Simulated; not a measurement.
## A computed series for MgO: response to strain

Base system: MgO in the rock salt structure (space group Fm-3m, No. 225).

```xyz
2
Lattice="0.0000 2.1070 2.1070 2.1070 0.0000 2.1070 2.1070 2.1070 0.0000" Properties=species:S:1:pos:R:3 pbc="T T T"
Mg     0.0000     0.0000     0.0000
O      2.1070     2.1070     2.1070
```

Cartesian axes are those of the cell as printed.

Strains are applied to the cell and any free atomic positions relax; under biaxial strain the out-of-plane vector relaxes too.

Computed with PBEsol (PAW, spin-orbit coupling left out).

| biaxial strain, plane normal [111], relaxed out of plane (%) | band gap (eV) |
|---|---|
| -2.5 | 4.92 |
| -2.08 | 4.87 |
| -1.67 | 4.82 |
| -1.25 | 4.77 |
| -0.83 | 4.72 |
| -0.42 | ? |
| 0 | 4.62 |

### Question
Fit E_g = E₀ + Dε (ε in %) to the rows shown and predict the withheld row.

### Answer
Least squares on the printed values gives E₀ = 4.62 eV, D = -120 meV per % of strain (largest residual 0.00 eV); this predicts 4.67 eV, and the run gives 4.67 eV, in agreement.

Stability against distortions was not tested.
